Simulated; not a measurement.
FeS₂ (Pnnm), PBEsol with spin-orbit coupling, rigid bands. Band gap 0.88 eV, N_c = 9.83e19 cm⁻³ and N_v = 2.20e20 cm⁻³ at 300 K, conductivity masses along x (a = (4.37, 0.00, 0.00) Å; b = (0.00, 5.33, 0.00) Å; c = (0.00, 0.00, 3.34) Å) of 1.73 mₑ (electrons) and 1.06 mₑ (holes). Take k_BT = 0.02585 eV.

Q: A film of it is 5 nm thick, with its normal along the direction named. Estimate the confinement energies in an infinite well.

A: ħ²π²/(2m t²) = 0.376 eV·nm²/(m/mₑ × t²) gives 8.69 meV for electrons and 14.2 meV for holes, so the gap would widen to about 0.90 eV. Finite barriers and nonparabolic bands lower this, and with several valleys or bands the heaviest mass along the normal sets the lowest level, not this average.

Q: What thermal injection velocity √(2k_BT/πm) limits a ballistic channel along the direction named?

A: 4.09e6 cm/s for electrons and 5.23e6 cm/s for holes, a ratio of √(m_h/m_e) = 0.783, for dilute carriers.

Q: What built-in voltage has an abrupt junction with N_A = 1e17 and N_D = 1e17 cm⁻³, all dopants ionised?

A: V_bi = E_g/e − (k_BT/e) ln(N_c N_v/(N_A N_D)) = 0.88 − 0.02585 × 14.59 = 0.50 V, for the computed gap.

Rigid bands with the computed gap; masses take one relaxation time for all states.

Formula and space group known from diffraction (Crystallography Open Database), not checked to be the room-temperature form: FeS2 (Pnnm). Treated as nonmagnetic, magnetic states not searched for: FeS2 (Pnnm).
